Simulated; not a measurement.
# GeSe (Fm-3m, No. 225; start mp-10759; another space group than a measured phase of this formula): band gap by level of theory

No measured value is used here.

```json
[
 {"level (code)": "LDA", "value (eV)": "0.00"},
 {"level (code)": "PBEsol+SOC", "value (eV)": "0.09 (indirect)"},
 {"level (code)": "HSE06+SOC", "value (eV)": "0.004 (direct, on the k mesh)"},
 {"level (code)": "PBE0", "value (eV)": "…"}
]
```

Complete the blanks.


- PBE0, value (eV): 0.53 (direct)

Computed values are for a static lattice. Levels without +SOC have no spin–orbit coupling; where heavier elements are present it shifts gaps, mostly down, and can invert bands. A gap of zero means that the bands touch or overlap; how far they overlap is not shown.  Values are at the PBEsol cell. Cutoffs and k meshes differ between the levels. The program's density-functional and Hartree–Fock values are scalar-relativistic unless marked +SOC, with PAW data made under PBE.

A start named mp-… is a Materials Project structure, which can be a computed phase never made.
